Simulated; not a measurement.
## Voigt–Reuss–Hill shear modulus of white tin (β-Sn) at several levels of theory

No measured shear modulus is used here.

```csv
level (code),value (GPa),cell (Å³/atom)
LDA,(withheld),26.17
BLYP,12.9,31.19
PBE,9.64,28.41
PBEsol,14.2,26.88
PBE-D3(BJ),10.2,27.21
r²SCAN,(withheld),27.05
```

**Question.** Complete the blanks.

**Answer.** 
- LDA, value (GPa): 19.1
- r²SCAN, value (GPa): 24.8

PBE-D3(BJ): the dispersion coefficients are held fixed in the derivatives. Values are at the level's own relaxed cell; r²SCAN at the measured cell. Under PBE and PBE-D3(BJ), C11 and C12 are almost equal, so the crystal is close to a shear instability: the Reuss bounds are only 2.1 and 0.4 GPa, against Voigt bounds of 17.2 and 20.0 GPa, and their average is a poor guide to the stiffness. Cutoffs differ between the levels. The program's density-functional and Hartree–Fock values are scalar-relativistic unless marked +SOC, with PAW data made under PBE.
